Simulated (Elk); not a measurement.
## Worked example: self-consistent single point of FeAs2 (P1, 6 atoms in the cell) in Elk

Level of theory: LDA (PW92), all-electron FP-LAPW, Elk's shipped species files, LAPW+lo basis (Elk).

Input as run:

```
tasks
  0

xctype
  3

rgkmax
  7.5

gmaxvr
  16.0

nxoapwlo
  1

rmtscf
  0.83

stype
  3

swidth
  0.000367493

scale
  9.913692222

avec
    1.0000000000    0.0000000000    0.0000000000
    0.0000000000    1.1361239778    0.0000000000
    0.0000000000    0.0000000000    0.5478126608

atoms
  2   : nspecies
  'Fe.in'   : spfname
  2   : natoms; atposl, bfcmt below
  0.0047890000  -0.0047950000  0.0028550000    0.0 0.0 0.0
  0.4840050000  0.4997400000  0.4972430000    0.0 0.0 0.0
  'As.in'   : spfname
  4   : natoms; atposl, bfcmt below
  0.1862570000  0.3628210000  -0.0164440000    0.0 0.0 0.0
  0.8268400000  0.6398760000  0.0041050000    0.0 0.0 0.0
  0.6744140000  0.1462990000  0.4933260000    0.0 0.0 0.0
  0.3236950000  0.8560580000  0.5189160000    0.0 0.0 0.0

ngridk
  3 3 5
```

Output (repeated stretches shortened):

```
│ Elk code version 10.2.4 │

All units are atomic (Hartree, Bohr, etc.)

│ Ground-state run starting from atomic densities │

Lattice vectors :
   9.913692222       0.000000000       0.000000000
   0.000000000       11.26318344       0.000000000
   0.000000000       0.000000000       5.430846114

Unit cell volume      :    606.4068330
Brillouin zone volume :   0.4090491728

Muffin-tin inner radius fraction :   0.1000000000E-01

Nuclei treated as point charges

Species :    1 (Fe)
 parameters loaded from : Fe.in
 name : iron
 nuclear charge    :   -26.00000000
 electronic charge :    26.00000000
 atomic mass :    101799.2074
 muffin-tin radius :    1.992000000
 number of radial points in muffin-tin :    497
 atomic positions (lattice), magnetic fields (Cartesian) :
   1 :   0.00000000  0.00000000  0.00000000    0.00000000  0.00000000  0.00000000
   2 :   0.47921600  0.50453500  0.49438800    0.00000000  0.00000000  0.00000000

Species :    2 (As)
 parameters loaded from : As.in
 name : arsenic
 nuclear charge    :   -33.00000000
 electronic charge :    33.00000000
 atomic mass :    136573.7219
 muffin-tin radius :    1.992000000
 number of radial points in muffin-tin :    497
 atomic positions (lattice), magnetic fields (Cartesian) :
   1 :   0.18146800  0.36761600  0.98070100    0.00000000  0.00000000  0.00000000
   2 :   0.82205100  0.64467100  0.00125000    0.00000000  0.00000000  0.00000000
   3 :   0.66962500  0.15109400  0.49047100    0.00000000  0.00000000  0.00000000
   4 :   0.31890600  0.86085300  0.51606100    0.00000000  0.00000000  0.00000000

Total number of atoms per unit cell :    6

Spin treatment :
 spin-unpolarised

Number of Bravais lattice symmetries :    8
Number of crystal symmetries         :    1
Crystal has no inversion symmetry
Complex Hermitian eigensolver will be used

k-point grid :      3     3     5
k-point offset :    0.000000000       0.000000000       0.000000000
   [... lines left out ...]
Maximum |G| for potential and density :    16.00000000
 potential will be trimmed for |G| > 2 gkmax
Constant for pseudocharge density :    8
Radial integration step length :    4

G-vector grid sizes :     54    60    28
Number of G-vectors :    41973

Maximum angular momentum used for
 APW functions                      :    8
 outer part of muffin-tin           :    6
 inner part of muffin-tin           :    1

Total nuclear charge    :   -184.0000000
Total core charge       :    92.00000000
Total valence charge    :    92.00000000
Total excess charge     :    0.000000000
Total electronic charge :    184.0000000

Effective Wigner radius, rₛ :   0.9231789316

Number of empty states         :   24
Total number of valence states :   70
Total number of core states    :   92

Total number of local-orbitals :   96

Exchange-correlation functional :      3     0     0
 Perdew-Wang/Ceperley-Alder, Phys. Rev. B 45, 13244 (1992)
 gradient requirement :    0
 local density approximation (LDA)

Smearing type :    3
 Fermi-Dirac
Smearing width :   0.3674930000E-03
Effective electronic temperature (K) :    116.0451112

Mixing type :    3
 Broyden mixing, J. Phys. A: Math. Gen. 17, L317 (1984)

Kohn-Sham potential initialised from atomic data
│ Self-consistent loop started │
│ Loop number : 1 │
 total energy                :     -11610.6144694
│ Loop number : 2 │
 total energy                :     -11607.2332864
RMS change in Kohn-Sham potential (target) :   0.5115394506     (  0.1000000000E-05)
Absolute change in total energy (target)   :    3.381182949     (  0.1000000000E-03)
│ Loop number : 3 │
 total energy                :     -11592.2244027
RMS change in Kohn-Sham potential (target) :   0.2182489616     (  0.1000000000E-05)
Absolute change in total energy (target)   :    15.85417942     (  0.1000000000E-03)
│ Loop number : 4 │
 total energy                :     -11588.7654975
RMS change in Kohn-Sham potential (target) :   0.2363813001     (  0.1000000000E-05)
Absolute change in total energy (target)   :    7.422450130     (  0.1000000000E-03)
│ Loop number : 5 │
 total energy                :     -11585.8760056
RMS change in Kohn-Sham potential (target) :   0.1238245186     (  0.1000000000E-05)
Absolute change in total energy (target)   :    4.745104415     (  0.1000000000E-03)
   [... lines left out ...]
Absolute change in total energy (target)   :   0.2338703711E-02 (  0.1000000000E-03)
│ Loop number : 17 │
 total energy                :     -11573.4673991
RMS change in Kohn-Sham potential (target) :   0.4958091252E-05 (  0.1000000000E-05)
Absolute change in total energy (target)   :   0.8388462338E-03 (  0.1000000000E-03)
│ Loop number : 18 │
 total energy                :     -11573.4673300
RMS change in Kohn-Sham potential (target) :   0.1226263704E-05 (  0.1000000000E-05)
Absolute change in total energy (target)   :   0.1406000865E-03 (  0.1000000000E-03)
│ Loop number : 19 │
 total energy                :     -11573.4671894
RMS change in Kohn-Sham potential (target) :   0.8575439928E-06 (  0.1000000000E-05)
Absolute change in total energy (target)   :   0.1054267468E-03 (  0.1000000000E-03)
│ Loop number : 20 │
 total energy                :     -11573.4671398
RMS change in Kohn-Sham potential (target) :   0.2061654163E-06 (  0.1000000000E-05)
Absolute change in total energy (target)   :   0.7598774027E-04 (  0.1000000000E-03)
Convergence targets achieved

│ Loop number : 21 │

Energies :
 Fermi                       :     0.350433299913
 sum of eigenvalues          :     -6661.31356398
 electron kinetic            :      11805.6320279
 core electron kinetic       :      10795.5768319
 Coulomb                     :     -22948.4092730
 Coulomb potential           :     -17896.5488105
 nuclear-nuclear             :     -1468.01512173
 electron-nuclear            :     -25064.2394919
 Hartree                     :      3583.84534068
 Madelung                    :     -14000.1348677
 xc potential                :     -570.396781285
 exchange                    :     -414.300418166
 correlation                 :     -16.3894521217
 electron entropic           :    -0.702513550825E-10
 total energy                :     -11573.4671154

Density of states at Fermi energy :   0.2878551639E-04
 (states/Hartree/unit cell)

Estimated indirect band gap :   0.1248836154E-01
 from k-point     40 to k-point     19
Estimated direct band gap   :   0.2134368188E-01
 at k-point     19

Charges :
 core                        :    92.00000000
 valence                     :    92.00000000
 interstitial                :    14.22980196
 muffin-tins (core leakage)
  species :    1 (Fe)
   atom    1                 :    24.19915034     (  0.1808047045E-09)
   atom    2                 :    24.25288900     (  0.1844622233E-09)
  species :    2 (As)
   atom    1                 :    30.35504172     (  0.1743080534E-02)
   atom    2                 :    30.31166298     (  0.1734908381E-02)
   atom    3                 :    30.31113710     (  0.1734695488E-02)
   atom    4                 :    30.34031690     (  0.1740235410E-02)
 total in muffin-tins        :    169.7701980
 total calculated charge     :    183.9771996
 total charge                :    184.0000000
 error                       :   0.2280044613E-01

│ Self-consistent loop stopped │
```

The run converged in 21 iterations. The count includes the last loop, which Elk runs after its targets are met.

The starting cell comes from a database of computed structures (which also holds hypothetical and non-ambient phases and stackings), without a prior relaxation at this level. Its atoms were displaced at random from the sites of space group no. 58. Values depend on the basis (sphere radii, cutoffs, local orbitals), which need not be converged.

Cost on one core of a shared machine: roughly 6 min.
